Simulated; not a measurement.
Start from CsPbCl3 in the cubic perovskite structure (space group Pm-3m, No. 221; a = 5.7356 Å). Axes: x, y, z lie along the cube axes.

Computed with PBE, no SOC.

Before the change:

| Item | Value |
|---|---|
| Pressure | 0.00 GPa |
| Band gap | 2.21 eV |

The change: compressive biaxial strain of 1.80 % in the plane normal to [001], as in epitaxy on a mismatched substrate; the out-of-plane cell vector and the atoms relax.

### Question
How does this affect the electron mass?

### Answer
The electron mass is 0.12 mₑ out of plane, 0.87 mₑ in plane (at R).

### Question
How does this affect the pressure?

### Answer
The pressure (mean of the normal stresses, compression positive) goes from zero to 0.74 GPa.

### Question
How does this affect the band gap?

### Answer
The band gap drops by 0.23 eV (2.21 eV → 1.98 eV).

Spin-orbit coupling, missing from the scalar runs, can matter with Pb. Masses are band curvatures over ±0.01 Å⁻¹ around the edge. No phonon test of stability was made. Many cubic perovskites are stable only at high temperature; tilts and polar distortions were not tested. This is not the structure that CsPbCl3 has at room temperature and ambient pressure.
